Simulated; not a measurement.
Hf₂SiN (model structure, started from the MAX type, P6₃/mmc, No. 194, 8 atoms in the cell): properties by level of theory

```tsv
level (code)	lattice constant a (Å)	lattice parameter c (Å)	bulk modulus (GPa)	cohesive energy (eV/atom)
LDA	3.153	13.185	?	7.89
PBE	3.218	13.344	?	6.74
PBEsol	3.177	13.280	187	7.36
r²SCAN	?	13.297	184	?
```

Q: Fill in the missing entries.

A: 
- LDA, bulk modulus (GPa): 196
- PBE, bulk modulus (GPa): 174
- r²SCAN, lattice constant a (Å): 3.202
- r²SCAN, cohesive energy (eV/atom): 6.72

Caveats: the bulk modulus is −V dP/dV from two relaxed cells at ±2 % in volume (LDA, PBE, PBEsol, r²SCAN). The program's density-functional and Hartree–Fock values are scalar-relativistic unless marked +SOC, with PAW data made under PBE.

Free atoms are spin-polarised, in the lowest state found; at levels without +SOC their spin–orbit coupling is left out.

Static lattice: no zero-point or thermal effects.

A model structure was made by putting elements into a prototype or built by hand; it is no filed structure, need not be a known phase, and can be a saddle point held by its symmetry.
